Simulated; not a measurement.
Start of a relaxation of Al-slab on WC-type WC(0001), W-ended-slab (a run towards one local minimum of the spacing) (layers strained to one cell):

```xyz
11
Lattice="2.8673 0.0000 0.0000 -1.4336 2.4831 0.0000 0.0000 0.0000 36.0300" Properties=species:S:1:pos:R:3 pbc="T T T"
W      0.0000     1.6554     9.0000
C      1.4336     0.8277    10.4200
W      0.0000     1.6554    11.8400
C      1.4336     0.8277    13.2600
W      0.0000     1.6554    14.6800
C      1.4336     0.8277    16.1000
W      0.0000     1.6554    17.5200
Al     0.0000     1.6554    20.0670
Al     1.4336     0.8277    22.3880
Al     0.0000     0.0000    24.7089
Al     0.0000     1.6554    27.0298
```

Level of theory: PBE+D3(BJ) (plane waves to 420 eV, PAW). No spin–orbit coupling. Its k-point mesh 18×18×1, Fermi–Dirac width 0.05 eV. A dipole correction is on.

Held fixed: the whole cell; x and y of atoms 10, 11 are held; free forces relaxed under 0.012 eV/Å.

Problem. What does it relax into, and how much energy is released?

Solution. The energy falls by 0.079 eV, and the end has space group P3m1, which the start had and the run cannot lower; the largest move of an atom within the cell is 0.083 Å (Al8).

```xyz
11
Lattice="2.8673 0.0000 0.0000 -1.4336 2.4831 0.0000 0.0000 0.0000 36.0300" Properties=species:S:1:pos:R:3 pbc="T T T"
W      0.0000     1.6554     9.0057
C      1.4336     0.8277    10.3741
W      0.0000     1.6554    11.8159
C      1.4336     0.8277    13.2378
W      0.0000     1.6554    14.6656
C      1.4336     0.8277    16.1049
W      0.0000     1.6554    17.4840
Al     0.0000     1.6554    20.1503
Al     1.4336     0.8277    22.4307
Al     0.0000     0.0000    24.7108
Al     0.0000     1.6554    27.0339
```
